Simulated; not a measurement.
Step 2 of the relaxation of Ti vacancy + Ti vacancy in hcp Ti, charge 0: positions (Å) and forces (eV/Å). These are PBE, PAW (plane waves to 420 eV) values and carry that method's errors. 4×4×4 shifted k-points, no spin polarisation. The relaxation began from host sites. No random moves were made, so the site's symmetry is held.

```
46
Lattice="8.8159 0.0000 0.0000 0.0000 10.1797 0.0000 0.0000 0.0000 9.3031" Properties=species:S:1:pos:R:3:forces:R:3 pbc="T T T"
Ti     1.5023     0.9778     3.4619   -0.1555   -0.1299   -0.0076
Ti     1.5023     4.1120     1.1896   -0.1555    0.1299    0.0076
Ti     0.0000     1.6804     5.8895    0.0000   -0.0344   -0.1526
Ti     0.0000     3.4095     8.0650    0.0000    0.0344    0.1526
Ti     1.4421     0.8680     8.1805    0.0190   -0.0796    0.0638
Ti     1.4421     4.2219     5.7740    0.0190    0.0796   -0.0638
Ti     0.0000     6.7493     1.1437    0.0000    0.0751    0.0824
Ti     0.0000     8.5203     3.5078    0.0000   -0.0751   -0.0824
Ti     1.3863     5.9235     3.4747    0.3419    0.0801    0.0533
Ti     1.3863     9.3462     1.1768    0.3419   -0.0801   -0.0533
Ti     0.0000     6.8107     5.8380    0.0000   -0.1870   -0.1411
Ti     0.0000     8.4589     8.1166    0.0000    0.1870    0.1411
Ti     1.4763     5.8667     8.1515    0.0507    0.1106   -0.0220
Ti     1.4763     9.4030     5.8031    0.0507   -0.1106    0.0220
Ti     2.9978     1.7601     1.1140   -0.0828   -0.2982    0.1421
Ti     2.9978     3.3298     3.5375   -0.0828    0.2982   -0.1421
Ti     4.4080     0.8678     3.4648    0.0000   -0.1862    0.1843
Ti     4.4080     4.2220     1.1867    0.0000    0.1862   -0.1843
Ti     2.9123     1.6682     5.8419    0.0820    0.0033   -0.0846
Ti     2.9123     3.4217     8.1127    0.0820   -0.0033    0.0846
Ti     4.4080     0.8565     8.1468    0.0000   -0.1538   -0.2035
Ti     4.4080     4.2334     5.8078    0.0000    0.1538    0.2035
Ti     2.9079     6.7496     1.1832    0.1175   -0.0024   -0.0124
Ti     2.9079     8.5200     3.4684    0.1175    0.0024    0.0124
Ti     4.4080     5.9485     3.5027    0.0000   -0.0330    0.0183
Ti     4.4080     9.3211     1.1489    0.0000    0.0330   -0.0183
Ti     2.9076     6.7828     5.7984   -0.0194    0.0174    0.0044
Ti     2.9076     8.4868     8.1562   -0.0194   -0.0174   -0.0044
Ti     4.4080     5.9785     8.1486    0.0000    0.0618   -0.0300
Ti     4.4080     9.2911     5.8060    0.0000   -0.0618    0.0300
Ti     5.8181     1.7601     1.1140    0.0828   -0.2982    0.1421
Ti     5.8181     3.3298     3.5375    0.0828    0.2982   -0.1421
Ti     7.3136     0.9778     3.4619    0.1555   -0.1299   -0.0076
Ti     7.3136     4.1120     1.1896    0.1555    0.1299    0.0076
Ti     5.9036     1.6682     5.8419   -0.0820    0.0033   -0.0846
Ti     5.9036     3.4217     8.1127   -0.0820   -0.0033    0.0846
Ti     7.3738     0.8680     8.1805   -0.0190   -0.0796    0.0638
Ti     7.3738     4.2219     5.7740   -0.0190    0.0796   -0.0638
Ti     5.9080     6.7496     1.1832   -0.1175   -0.0024   -0.0124
Ti     5.9080     8.5200     3.4684   -0.1175    0.0024    0.0124
Ti     7.4297     5.9235     3.4747   -0.3419    0.0801    0.0533
Ti     7.4297     9.3462     1.1768   -0.3419   -0.0801   -0.0533
Ti     5.9084     6.7828     5.7984    0.0194    0.0174    0.0044
Ti     5.9084     8.4868     8.1562    0.0194   -0.0174   -0.0044
Ti     7.3396     5.8667     8.1515   -0.0507    0.1106   -0.0220
Ti     7.3396     9.4030     5.8031   -0.0507   -0.1106    0.0220
```

The cell's energy here lies 0.13 eV above the relaxed end, reached after 5 steps.
